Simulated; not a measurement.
Consider a 16-atom cell of (B,Al)N started in the wurtzite structure, site fractions B 0.625, Al 0.375, short-range order -0.24 in the first shell of the mixed sites (0 is random, a negative value favours unlike neighbours), space group P1 at the end. Its start:

```yaml
crystal:
  lattice:
    - [5.58650, 0.00355, -0.00188]
    - [0.00307, 4.80084, -0.00457]
    - [-0.00155, -0.00431, 4.49291]
  atoms:
    - { symbol: B, position: [0.99848, 0.33408, 0.99590] }
    - { symbol: Al, position: [0.49462, 0.34851, 0.00093] }
    - { symbol: B, position: [0.24586, 0.81474, 0.99313] }
    - { symbol: Al, position: [0.76971, 0.84257, 0.99331] }
    - { symbol: Al, position: [0.23358, 0.14702, 0.49679] }
    - { symbol: B, position: [0.75485, 0.18662, 0.50881] }
    - { symbol: B, position: [0.49911, 0.66973, 0.50877] }
    - { symbol: B, position: [0.00184, 0.65016, 0.49699] }
    - { symbol: N, position: [0.97179, 0.35008, 0.35678] }
    - { symbol: N, position: [0.51660, 0.34462, 0.41365] }
    - { symbol: N, position: [0.24801, 0.78320, 0.35433] }
    - { symbol: N, position: [0.75515, 0.84208, 0.41249] }
    - { symbol: N, position: [0.22363, 0.14208, 0.91441] }
    - { symbol: N, position: [0.77575, 0.20136, 0.85491] }
    - { symbol: N, position: [0.48050, 0.70400, 0.85258] }
    - { symbol: N, position: [0.03053, 0.63914, 0.85422] }
```

The mixing enthalpy is taken against the end members in the wurtzite type (which need not be the stable form of BN), relaxed in the same cell and mesh.

Values marked by level come from PBE (plane waves to 420 eV, PAW); HSE06 (plane waves to 420 eV, PAW). Geometries and values that name no level are of the first. Spin–orbit coupling is left out; PBE gaps are too small against experiment. Its k-point mesh 3×4×4, Fermi–Dirac width 0.01 eV. HSE06 ran on meshes of its own (2×3×3); its edges and gaps are taken over the mesh and over extra points off it, mostly where PBE has its edges.

```
end member  weight  volume per atom (Å³)  PBE gap (eV)
----------  ------  --------------------  ------------
BN           0.625                  5.97          5.23
AlN          0.375                 10.64          4.03
```

**Question.** Predict the alloy's volume, bond lengths, mixing enthalpy and gap.

**Answer.** volume per atom: 7.56 Å³
B–N bonds: 1.614 Å on average, from 1.536 to 1.744 (20)
Al–N bonds: 1.867 Å on average, from 1.839 to 1.892 (12)
mixing enthalpy per site of the mixed sublattice: 418 meV
departure of the mean lattice parameter from Vegard's line: +0.2 %
PBE gap over the mesh and listed points off it: 5.08 eV
HSE06 gap (2×3×3 mesh): 6.37 eV
